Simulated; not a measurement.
Base system: C in the graphite type structure (space group P6_3/mmc, No. 194; a = 2.458 Å, c = 6.563 Å; layered, stacked along the Cartesian z axis). Axes: x lies along a and z along c of the hexagonal cell.

The values are results of an electronic-structure code, PBEsol-D3(BJ), PAW, cutoff 420 eV, no SOC, not measurements.

Strains are applied to the cell and any free atomic positions relax; under biaxial strain the out-of-plane vector relaxes too.

One change was made to it. Results:

| quantity | base | after |
|---|---|---|
| pressure (mean of the normal stresses, compression positive) | 0.0 GPa | 0.0 GPa |
| shortest interatomic distance | 1.419 Å | 1.419 Å |
| band gap | zero | zero |

Name the change that was made.
A) isotropic strain +2.20 %
B) tensor shear ε_xz = +0.69 %
C) biaxial strain +3.41 %, plane normal [001], relaxed out of plane

B, tensor shear ε_xz = +0.69 %. For comparison, the pressure in the other runs: biaxial strain +3.41 %, plane normal [001], relaxed out of plane gives -25.5 GPa; isotropic strain +2.20 % gives -17.4 GPa.

The k-mesh was 15×15×5, Γ-centred, in all runs. Whether these cells are dynamically stable was not tested.
